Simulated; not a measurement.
Defect: N vacancy in WN (P-6m2), neutral cell. The step: one N atom jumps into the vacancy from a nearby N site; the atom moves 2.79 Å along (0.00, 0.00, -0.96) of the unit cell; the moving atom starts with neighbours 3 W at 2.17, 3 W at 2.24 Å and ends with 3 W at 2.17, 3 W at 2.24 Å. A PBE band (plane-wave PAW, a 2×2×2 k-point mesh shifted by half a step along c, 54 host sites, 27 SCF runs with any check of the saddle's order, static, no finite-size correction) gives a forward barrier of 2.39 eV. The saddle point's order was not checked, and it lies on a symmetry element of the cell, where a band can be held. The host's phase is taken as given; its stability against other phases was not computed. Forms of the defect that were not tried may lie lower.

Single points at the band's start and saddle point can refine it. Rough cost of one point, in units of the band's mean SCF on the same machine:

```
Level                                                                  Cost of one point
---------------------------------------------------------------------  -----------------
PBE, a 4×4×3 k-point mesh shifted by half a step along c                         about 6
r2SCAN at 500 eV, a 2×2×2 k-point mesh shifted by half a step along c            under 2
```

### Question
Which of these move the barrier by more than 0.1 eV, and how far does each move it?

### Answer
PBE, a 4×4×3 k-point mesh shifted by half a step along c: -0.21 eV; r2SCAN at 500 eV, a 2×2×2 k-point mesh shifted by half a step along c: -0.24 eV. Each functional is compared with PBE at the same k-points.

The program is an electronic-structure code.
